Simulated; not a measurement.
A structure of fcc Al (0 0 1) on ceria (0 0 1) (film strained to the substrate, faces as cut) off equilibrium:

```xyz
29
Lattice="3.8640 0.0000 -0.0163 0.0000 3.8640 -0.0264 0.2044 -0.8340 27.8146" Properties=species:S:1:pos:R:3 pbc="T T T"
Ce     3.8576    -0.1046     5.1205
Ce     1.8991     1.8136     2.4542
Ce     3.8928    -0.0615    10.5162
Ce     1.9390     1.8515     7.8135
Ce     1.9851     1.8843    13.1807
O      1.9200    -0.1244     3.6068
O      3.8550     1.8147     3.6000
O      3.9515     1.7000     0.4893
O      1.8972    -0.3511     0.4792
O      1.9483    -0.0692     9.1950
O      3.8788     1.8632     9.1823
O      3.8622     1.8382     6.3981
O      1.9301    -0.0937     6.4077
O      2.0290    -0.0421    14.8946
O      3.9580     1.8980    14.8753
O      3.9090     1.8794    11.9755
O      1.9730    -0.0540    11.9925
Al     1.4731     1.2323    18.2516
Al     3.4030     3.1596    18.4726
Al     3.0893     0.8509    16.1016
Al     1.0005     2.9384    16.1041
Al     1.4513     1.2770    22.6531
Al     3.3806     3.2094    22.7479
Al     3.3970     1.2280    20.5397
Al     1.4652     3.1620    20.5407
Al     1.5027     1.4314    26.8709
Al     3.8636     2.9713    27.9194
Al     3.3953     1.3475    24.8725
Al     1.4443     3.3018    24.8720
```

Level of theory: PBE (plane waves to 420 eV, PAW). Scalar-relativistic, without spin–orbit coupling; the runs are not spin-polarised; cerium has no Hubbard term. Its k-point mesh 8×8×1, Fermi–Dirac width 0.05 eV.

Question: What forces act on the atoms (eV/Å, in the order given), and what is the pressure?

Answer: 
```tsv
atom	Fx	Fy	Fz
Ce1	-0.002	-0.009	0.182
Ce2	0.020	-0.059	0.249
Ce3	0.002	-0.004	-0.060
Ce4	0.004	-0.007	-0.041
Ce5	0.020	-0.006	0.045
O6	-0.013	0.005	-0.152
O7	-0.030	-0.004	-0.168
O8	0.129	0.146	0.314
O9	-0.069	-0.082	0.400
O10	0.006	-0.004	0.014
O11	0.010	-0.007	0.001
O12	0.004	0.000	0.017
O13	0.007	0.007	0.032
O14	0.010	-0.057	0.394
O15	-0.051	-0.021	0.435
O16	-0.007	-0.009	-0.048
O17	0.005	-0.001	-0.048
Al18	-0.125	0.040	0.160
Al19	-0.065	-0.016	-0.394
Al20	-0.421	0.515	-0.156
Al21	0.603	-0.426	-0.098
Al22	0.058	-0.016	0.194
Al23	0.043	0.037	-0.002
Al24	-0.021	0.021	-0.062
Al25	-0.045	-0.010	-0.078
Al26	0.575	-0.663	-0.844
Al27	-0.432	0.454	-0.383
Al28	-0.180	0.122	0.050
Al29	-0.032	0.055	0.051
```

Pressure: 3.26 GPa.
